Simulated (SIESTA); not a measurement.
# SIESTA run on a (100) slab of CaO (cut from a parent of space group no. 225; 8 atoms in the cell): self-consistent single point

Computed with GGA PBE, numerical atomic orbitals DZP, PseudoDojo PBE standard norm-conserving potentials (rewritten from UPF to PSML) run with SIESTA.

Input:

```
# files in the folder: Ca.psml O.psml (PseudoDojo PBE standard)
SystemName  CaO
SystemLabel CaO

NumberOfAtoms                8
NumberOfSpecies              2
%block ChemicalSpeciesLabel
  1 20 Ca
  2 8 O
%endblock ChemicalSpeciesLabel
LatticeConstant              1.0 Bohr
%block LatticeVectors
     6.446587135    0.000000000    0.000000000
    -6.446587135    6.446587135    0.000000000
     0.000000000    0.000000000   40.131389944
%endblock LatticeVectors
AtomicCoordinatesFormat      Ang
%block AtomicCoordinatesAndAtomicSpecies
     0.000000000    0.000000000    9.412217311  1
    -1.705693500    1.705693500    6.999992459  1
     0.000000000    0.000000000   14.236624541  1
    -1.705693500    1.705693500   11.824399689  1
     0.000000000    0.000000000    6.999992459  2
    -1.705693500    1.705693500    9.412217311  2
     0.000000000    0.000000000   11.824399689  2
    -1.705693500    1.705693500   14.236624541  2
%endblock AtomicCoordinatesAndAtomicSpecies

XC.functional                GGA
XC.authors                   PBE
PAO.BasisSize                DZP
PAO.EnergyShift              0.01 Ry
MeshCutoff                   350 Ry
%block kgrid.MonkhorstPack
    5   0   0  0.0
    0   5   0  0.0
    0   0   1  0.0
%endblock kgrid.MonkhorstPack
OccupationFunction           FD
ElectronicTemperature        232.09 K

MaxSCFIterations             150
SCF.Mixer.Method             Pulay
SCF.Mixer.Weight             0.25
SCF.Mixer.History            6
SCF.DM.Tolerance             1.0E-04
Diag.ParallelOverK           true
WriteForces                  true
```

Output (repeated stretches shortened):

```
reinit: Reading from file input.fdf

reinit: System Name: CaO
reinit: System Label: CaO

coor:   Atomic-coordinates input format  =     Cartesian coordinates
coor:                                          (in Angstroms)

siesta: Atomic coordinates (Bohr) and species
siesta:      0.00000   0.00000  17.78651  1        1
siesta:     -3.22329   3.22329  13.22807  1        2
siesta:      0.00000   0.00000  26.90332  1        3
siesta:     -3.22329   3.22329  22.34488  1        4
siesta:      0.00000   0.00000  13.22807  2        5
siesta:     -3.22329   3.22329  17.78651  2        6
siesta:      0.00000   0.00000  22.34488  2        7
siesta:     -3.22329   3.22329  26.90332  2        8

siesta: System type = slab

initatomlists: Number of atoms, orbitals, and projectors:      8    88   124

siesta: ******************** Simulation parameters ****************************
redata: Spin configuration                          = none
redata: Time-Reversal Symmetry                      = T
redata: Number of Atomic Species                    =        2
redata: Mesh Cutoff                                 =   350.0000 Ry
redata: Net charge of the system                    =     0.0000 |e|
redata: Min. number of SCF Iter                     =        0
redata: Max. number of SCF Iter                     =      150
redata: SCF convergence failure will abort job
redata: SCF mix quantity                            = Hamiltonian
redata: Mix DM or H after convergence               =   F
redata: Recompute H after scf cycle                 =   F
redata: Mix DM in first SCF step                    =   T
redata: No kicks to SCF
redata: DM Mixing Weight for Kicks                  =     0.5000
redata: Require Harris convergence for SCF          =   F
redata: Harris energy tolerance for SCF             =     0.000100 eV
redata: Require DM convergence for SCF              =   T
   [... lines left out ...]
diag: Parallel distribution                         =     1 x     1
diag: Used triangular part                          = Lower
diag: Absolute tolerance                            =  0.100E-15
diag: Orthogonalization factor                      =  0.100E-05
diag: Memory factor                                 =  1.0000

superc: Internal auxiliary supercell:     9 x     5 x     1  =      45
superc: Number of atoms, orbitals, and projectors:    360   3960   5580

                        Single-point calculation

superc: Internal auxiliary supercell:     9 x     5 x     1  =      45
superc: Number of atoms, orbitals, and projectors:    360   3960   5580

outcell: Unit cell vectors (Ang):
        3.411387    0.000000    0.000000
       -3.411387    3.411387    0.000000
        0.000000    0.000000   21.236617

outcell: Cell vector modules (Ang)   :    3.411387    4.824430   21.236617
outcell: Cell angles (23,13,12) (deg):     90.0000     90.0000    135.0000
outcell: Cell volume (Ang**3)        :    247.1424
new_DM -- step:     1
Initializing Density Matrix...

Attempting to read DM from file... Failed...
DM filled with atomic data:

InitMesh: MESH = 36 x 50 x 256 = 460800
InitMesh: Mesh cutoff (required, used) =   350.000   354.331 Ry

stepf: Fermi-Dirac step function
        iscf     Eharris(eV)        E_KS(eV)     FreeEng(eV)     dDmax    Ef(eV) dHmax(eV)
   scf:    1    -5961.631811    -6004.915415    -6004.915415  1.466592 -8.668701 14.886754
   scf:    2    -6022.430371    -6015.686186    -6015.686186  0.428302 -6.011400  5.309371
   scf:    3    -6016.609569    -6016.664747    -6016.664747  0.278274 -3.446948  0.732955
   scf:    4    -6016.766646    -6016.745044    -6016.745044  0.059191 -3.545672  0.550728
   scf:    5    -6016.765554    -6016.757787    -6016.757787  0.023067 -3.621897  0.143509
   scf:    6    -6016.762264    -6016.760430    -6016.760430  0.013610 -3.669778  0.032719
   scf:    7    -6016.760266    -6016.760480    -6016.760480  0.002894 -3.664816  0.052101
   scf:    8    -6016.760618    -6016.760571    -6016.760571  0.002016 -3.659450  0.010657
   scf:    9    -6016.760576    -6016.760575    -6016.760575  0.000524 -3.656719  0.000990
   scf:   10    -6016.760575    -6016.760575    -6016.760575  0.000039 -3.656356  0.000485
SCF Convergence by DM+H criterion
max |DM_out - DM_in|         :     0.0000385756
max |H_out - H_in|      (eV) :     0.0004846963
SCF cycle converged after 10 iterations

Using DM_out to compute the final energy and forces

siesta: E_KS(eV) =            -6016.7606

siesta: E_KS - E_eggbox =     -6016.7606

siesta: Atomic forces (eV/Ang):
     1   -0.000000    0.000000    0.013163
     2   -0.000000    0.000000   -0.575248
     3   -0.000000   -0.000000    0.575248
     4   -0.000000    0.000000   -0.013163
     5   -0.000000   -0.000000   -0.083979
     6   -0.000000    0.000000   -0.025318
     7   -0.000000    0.000000    0.025318
     8   -0.000000    0.000000    0.083979
   Tot   -0.000000    0.000000   -0.000000
   Max    0.575248
   Res    0.168022    sqrt( Sum f_i^2 / 3N )
   Max    0.575248    constrained

Stress tensor Voigt[x,y,z,yz,xz,xy] (kbar):      -19.93      -19.93      -30.71        0.00        0.00        0.33
(Free)E + p*V (eV/cell)    -6013.1320
Target enthalpy (eV/cell)    -6016.7606

siesta: Program's energy decomposition (eV):
siesta: Ebs     =     -1314.123664
siesta: Eions   =      9258.169671
siesta: Ena     =      1723.596799
siesta: Ekin    =      2650.825114
siesta: Enl     =        81.851569
siesta: Eso     =         0.000000
siesta: Edftu   =         0.000000
siesta: DEna    =        41.254292
siesta: DUscf   =         5.198134
siesta: DUext   =         0.000000
siesta: Ex      =     -1179.867189
siesta: Ec      =       -81.449625
siesta: Exc     =     -1261.316814
siesta: Eharris =     -6016.760575
siesta: Etot    =     -6016.760575
siesta: FreeEng =     -6016.760575

siesta: Atomic forces (eV/Ang):
siesta:      1   -0.000000    0.000000    0.013163
siesta:      2   -0.000000    0.000000   -0.575248
siesta:      3   -0.000000   -0.000000    0.575248
siesta:      4   -0.000000    0.000000   -0.013163
siesta:      5   -0.000000   -0.000000   -0.083979
siesta:      6   -0.000000    0.000000   -0.025318
siesta:      7   -0.000000    0.000000    0.025318
siesta:      8   -0.000000    0.000000    0.083979
siesta: ----------------------------------------
siesta:    Tot   -0.000000    0.000000   -0.000000

siesta: Stress tensor (static) (eV/Ang**3):
siesta:    -0.012439    0.000208    0.000000
siesta:     0.000208   -0.012439   -0.000000
siesta:     0.000000    0.000000   -0.019168

siesta: Cell volume =        247.142431 Ang**3

siesta: Pressure (static):
siesta:                Solid            Molecule  Units
siesta:           0.00015991          0.00008940  Ry/Bohr**3
siesta:           0.01468213          0.00820826  eV/Ang**3
siesta:          23.52336206         13.15108135  kBar

siesta: Electric dipole (a.u.)  =    0.000000    0.000000    0.000000
siesta: Electric dipole (Debye) =    0.000000    0.000000    0.000000
```

The run converged in 10 iterations.

The starting cell has typed, rounded lattice constants, without a prior relaxation at this level. The slab is cut from that crystal, and its faces are unrelaxed. Its lattice was rescaled by up to half a per cent. Spin polarisation is off, though cut faces can carry moments; a gap of a slab can lie between surface states. Values carry the incompleteness of an atom-centred basis.

Cost on one core of a shared machine: roughly 30 s.
